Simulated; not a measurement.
# SiO2 (space group P4_12_12, No. 92)

```
SiO2
1.0
    5.08278     0.00000     0.00000
    0.00000     5.08278     0.00000
    0.00000     0.00000     7.09805
Si O
4 8
Cartesian
  1.49460   1.49460   0.00000
  4.03599   1.04679   5.32354
  1.04679   4.03599   1.77451
  3.58818   3.58818   3.54903
  1.22546   0.47714   1.23818
  3.76685   2.06425   4.08536
  1.31593   3.01853   0.53633
  3.85732   4.60564   4.78721
  4.60564   3.85732   2.31084
  2.06425   3.76685   3.01270
  3.01853   1.31593   6.56172
  0.47714   1.22546   5.85987
```

Level of theory: PBE, no spin-orbit coupling, earlier PAW set. k-mesh 5×5×4 (Γ-centred); smearing 0.05 eV (Fermi–Dirac).

* **Volume per atom**: 15.28 Å³
* **Density**: 2.18 g/cm³
* **Band gap**: 5.52 eV, direct at Γ
* **Electron mass (principal values)**: 0.54 mₑ
* **Hole mass (principal values)**: 1.7, 1.9, 1.9 mₑ
* **Lowest conduction-band minima above the VBM**: Γ 5.52 eV
* **Total energy**: -591.370 eV/atom (σ→0; compares only within this code and set-up)

Effective masses come from finite differences of ±0.01 Å⁻¹. One number stands for values within 4 % of each other. No phonon test of stability was made.
